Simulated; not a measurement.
The parent structure is HfO2 in the fluorite structure (space group Fm-3m, No. 225; a = 5.0976 Å). Axes: x, y, z lie along the cube axes.

Method: PBE/PAW, no spin-orbit coupling.

Before the change:

The shortest interatomic distance is 2.207 Å and the band gap is 3.75 eV.

Modification: the cell is stretched by 0.50 % along z with no lateral relaxation; the atoms relax in the strained cell.

Task: What does the calculation give for the shortest interatomic distance, stress, energy relative to the base and band gap after the change?

Result: The shortest interatomic distance increases by 0.004 Å to 2.211 Å; the stress (xx, yy, zz, yz, xz, xy; compression positive) amounts to (-0.46, -0.46, -2.70, 0.00, 0.00, 0.00) GPa; the energy rises by 0.5 meV/atom; the band gap decreases by 0.031 eV, from 3.75 eV to 3.71 eV.

Spin-orbit coupling, missing from the scalar runs, can matter with Hf. Stability against distortions was not tested. This is not the structure that HfO2 has at room temperature and ambient pressure.
